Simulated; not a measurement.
Start of a relaxation of Mg-slab on SnS2 (a run towards one local minimum of the spacing) (SnS2 octahedral (1T); layers strained to one cell):

```xyz
25
Lattice="6.3467 0.0000 0.0000 -3.1734 5.4964 0.0000 0.0000 0.0000 31.5400" Properties=species:S:1:pos:R:3 pbc="T T T"
S     -1.0578     5.4964     9.0000
S      2.1156     3.6643     9.0000
S     -1.0578     1.8321     9.0000
Sn     0.0000     0.0000    10.4800
Sn     0.0000     3.6643    10.4800
Sn     3.1734     1.8321    10.4800
S      1.0578     1.8321    11.9600
S      1.0578     5.4964    11.9600
S     -2.1156     3.6643    11.9600
Mg     1.5867     2.7482    14.8600
Mg     0.0000     5.4964    14.8600
Mg    -1.5867     2.7482    14.8600
Mg    -3.1734     5.4964    14.8600
Mg     3.1734     1.8321    17.4200
Mg     1.5867     4.5804    17.4200
Mg     0.0000     1.8321    17.4200
Mg    -1.5867     4.5804    17.4200
Mg     1.5867     2.7482    19.9800
Mg     0.0000     5.4964    19.9800
Mg    -1.5867     2.7482    19.9800
Mg    -3.1734     5.4964    19.9800
Mg     3.1734     1.8321    22.5400
Mg     1.5867     4.5804    22.5400
Mg     0.0000     1.8321    22.5400
Mg    -1.5867     4.5804    22.5400
```

These are PBE+D3(BJ) (plane waves to 420 eV, PAW) values and carry that method's errors. Spin–orbit coupling is left out. Its k-point mesh 6×6×1, Fermi–Dirac width 0.05 eV. A dipole correction is on.

Held fixed: the whole cell; x and y of atoms 18, 19, 20, 21, 22, 23, 24, 25 are held; free forces relaxed under 0.012 eV/Å.

### Question
What does it relax into, and how much energy is released?

### Answer
The energy falls by 2.575 eV, and the end has space group P3, which the start had and the run cannot lower; the largest move of an atom within the cell is 1.423 Å (S7).

```xyz
25
Lattice="6.3467 0.0000 0.0000 -3.1734 5.4964 0.0000 0.0000 0.0000 31.5400" Properties=species:S:1:pos:R:3 pbc="T T T"
S     -1.0382     5.4979     8.7711
S      2.1070     3.6467     8.7711
S     -1.0688     1.8484     8.7711
Sn     0.0000     0.0000    10.2321
Sn     0.0000     3.6643    10.2750
Sn     3.1734     1.8321    10.2750
S      0.9035     1.5970    13.3548
S      1.3386     5.4804    13.3548
S     -2.2421     3.9155    13.3548
Mg     1.9371     3.3200    14.3531
Mg    -0.6704     5.5140    14.3531
Mg    -1.2667     2.1589    14.3531
Mg    -3.1734     5.4964    15.0485
Mg     3.1734     1.8321    17.1681
Mg     1.5464     4.5680    17.3350
Mg     0.0094     1.8732    17.3350
Mg    -1.5558     4.5516    17.3350
Mg     1.5867     2.7482    19.8384
Mg     0.0000     5.4964    19.8384
Mg    -1.5867     2.7482    19.8384
Mg    -3.1734     5.4964    19.8669
Mg     3.1734     1.8321    22.4097
Mg     1.5867     4.5804    22.4291
Mg     0.0000     1.8321    22.4291
Mg    -1.5867     4.5804    22.4291
```
